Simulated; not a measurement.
Band offset of AlAs/ZnSe (110) on Ge by the potential line-up, from a (110) superlattice of 7 layers of AlAs and 7 of ZnSe (both in the zinc blende type), in-plane lattice that of Ge; the cell holds Al7As7Zn7Se7; the substrate's cell, relaxed on its own mesh, departs from cubic by 0.3 %. Offsets are the edge of ZnSe less that of AlAs.

Methods: PBE (plane waves to 420 eV, PAW); HSE06 (plane waves to 420 eV, PAW). Geometries and values that name no level are of the first. Scalar-relativistic, without spin–orbit coupling; PBE gaps are too small against experiment. Its k-point mesh 6×4×1, Fermi–Dirac width 0.01 eV. HSE06 ran on meshes of its own (5×4×5); its edges and gaps are taken over the mesh and over extra points off it, mostly where PBE has its edges.

| quantity (eV) | AlAs | ZnSe |
|---|---|---|
| valence edge over the bulk's mean potential (HSE06) | 0.601 | 0.712 |
| conduction edge over the same (HSE06) | 2.706 | 2.915 |

In the superlattice the mean electrostatic potential energy in ZnSe lies -0.755 eV against that in AlAs (PBE).

Work out the offsets and the type of alignment.

Valence: 0.712 − (0.601) + (-0.755) = -0.64 eV. Conduction: 2.915 − (2.706) + (-0.755) = -0.55 eV. The junction is type II (staggered).
